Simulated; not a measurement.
Step by step: energy of one form of AlOF over another

This concerns the energy of one form of AlOF over another. The value is E(A) − E(B), in meV per atom.

A: AlOF (Amm2), 12 atoms in the cell; this is a cell whose start was taken from, or built on, an entry of a structure database, and that this text hasn't matched to a measured one.
```
CELL_PARAMETERS angstrom
      0.00000     3.08548     3.15115
      0.00000    -3.08548     3.15115
      5.90519     0.00000     0.00000
ATOMIC_POSITIONS crystal
  Al 0.48047 0.48047 0.00000
  Al 0.01733 0.01733 0.72480
  F  0.70687 0.70687 0.77929
  O  0.30388 0.30388 0.76272
  F  0.81052 0.19605 0.00000
  F  0.19605 0.81052 0.00000
  Al 0.45280 0.45280 0.50000
  Al 0.01733 0.01733 0.27520
  F  0.70687 0.70687 0.22071
  O  0.30388 0.30388 0.23728
  O  0.79751 0.20648 0.50000
  O  0.20648 0.79751 0.50000
```

B: AlOF (P1), 9 atoms in the cell; this is a structure built by hand that this text hasn't matched to a measured one.
```
CELL_PARAMETERS angstrom
      5.20397     0.01165    -0.04821
      2.60818     4.82961     0.03609
     -0.04956     0.08205     5.75459
ATOMIC_POSITIONS crystal
  Al 0.01716 0.47019 0.20951
  Al 0.46097 0.51974 0.80811
  Al 0.54071 0.99863 0.47755
  O  0.28577 0.14044 0.25210
  F  0.15545 0.61339 0.98338
  O  0.56761 0.24107 0.64773
  F  0.73055 0.47342 0.02138
  F  0.38185 0.83780 0.68278
  O  0.85992 0.70533 0.41745
```

Method: PAW, neutral cells at 0 K with nuclei at rest, on structures from PBE. The program runs with its PAW set soft_1. A dispersion term (D3(BJ), or D4 for r2SCAN) was computed beside these levels and is taken off wherever the name lacks it. Space groups of crystals are read within 0.01 Å. No phonons were computed, so neither form is shown to be a minimum, and A (Amm2) may fall lower once its symmetry is let go.

Total energies of the cells in eV, at zero smearing width. They compare only within one column; the weights balance every element.

```json
[
 {"cell": "A: AlOF (Amm2)", "atoms": "12", "weight": "+1", "PBE": "-7669.61679"},
 {"cell": "B: AlOF (P1)", "atoms": "9", "weight": "−4/3", "PBE": "-5751.05931"}
]
```

PBE: (-7669.61679) − 4/3 × (-5751.05931) = -1.538 eV; dividing by 12 atoms gives -128 meV/atom.

What follows from the PBE value: Against the thermal energy at 300 K, k_BT = 25.9 meV, the difference of 128.1 meV per atom is 4.9 k_BT. To turn the order at 1000 K, where k_BT = 86.2 meV, the higher one would need 1.5 k_B per atom more entropy.
